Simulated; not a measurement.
# ZrAl₃ (I4/mmm, No. 139)

Computed with r²SCAN (PAW).

Run with plane-wave cutoff 560 eV, 20×20×20 k mesh, Fermi–Dirac smearing 0.05 eV, scalar-relativistic PAW data made under PBE.

Cell (relaxed at this level):

Al3Zr is modelled in the tetragonal space group I4/mmm (No. 139), Pearson symbol tI16. Cell: a = b = 4.001 Å, c = 17.223 Å, α = β = γ = 90.00°. Zr on 4e is surrounded by 8 Al at 2.832–2.861 Å and 4 Al at 3.019 Å and 5 Zr at 4.001–4.090 Å. Al1 on 4c is surrounded by 8 Al at 2.829–2.945 Å and 4 Zr at 2.861 Å (cuboctahedral). Al2 on 4d is surrounded by 8 Al at 2.829–2.932 Å and 4 Zr at 3.019 Å (cuboctahedral). Al3 on 4e has 4 Zr at 2.832 Å and 8 Al at 2.932–2.945 Å (cuboctahedral). (Neighbours: up to the widest gap in distance over summed covalent radii, below 1.35, at either atom.)
(The calculation used a cell of 8 atoms; values per cell refer to that cell.)

```
Property                                      Value
------------------------------------------  -------
bulk modulus                                110 GPa
band gap                                       none
pressure derivative B′ of the bulk modulus      4.0
```

Note: the bulk modulus comes from volumes at which shape and atoms were relaxed.

Spin–orbit coupling is not included.

Computed values are for the static lattice.

Computing time: very roughly 3 core-hours.

The program is an electronic-structure code.
